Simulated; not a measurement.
The starting structures come from a database of crystals and need not be the phases stable at ambient conditions.

 Where the default PAW files enter, the runs use the earlier of the program's two default sets.

Here is the system:

```yaml
crystal:
  lattice:
    - [3.89368, 0.00000, 0.00000]
    - [0.00000, 3.89368, 0.00000]
    - [1.94684, -1.94684, 2.75325]
  atoms:
    - { symbol: Cd, position: [0.00000, 0.00000, 0.00000] }
    - { symbol: S, position: [0.50000, 0.50000, 0.00000] }
```

Space group of this cell: Fm-3m, rock salt. The cell is taken as given; by r2SCAN its mean pressure is -2.2 GPa.

The current runs along the normal of the first two printed vectors, the (001) plane. All runs by the program, plane waves and PAW, without spin-orbit coupling; the base is r2SCAN.

```tsv
run	mean pressure (GPa)	gap (eV)	mid-gap κ (1/Å)
base	-2.2	0.74	0.129
all lengths scaled by 0.98	2.9	0.74	0.129
all lengths scaled by 1.02	-5.9	0.71	0.124
lengths across the current scaled by 0.98, ions clamped	1.1	___	0.124
lengths across the current scaled by 1.02, ions clamped	-4.7	___	___
lengths along the current scaled by 0.97, ions clamped	0.3	0.57	0.127
lengths along the current scaled by 1.03, ions clamped	-4.0	0.62	0.120
```

**Question.** Some entries are withheld; supply them.

**Answer.** 
- lengths across the current scaled by 0.98, ions clamped, gap (eV): 0.65
- lengths across the current scaled by 1.02, ions clamped, gap (eV): 0.64
- lengths across the current scaled by 1.02, ions clamped, mid-gap κ (1/Å): 0.132
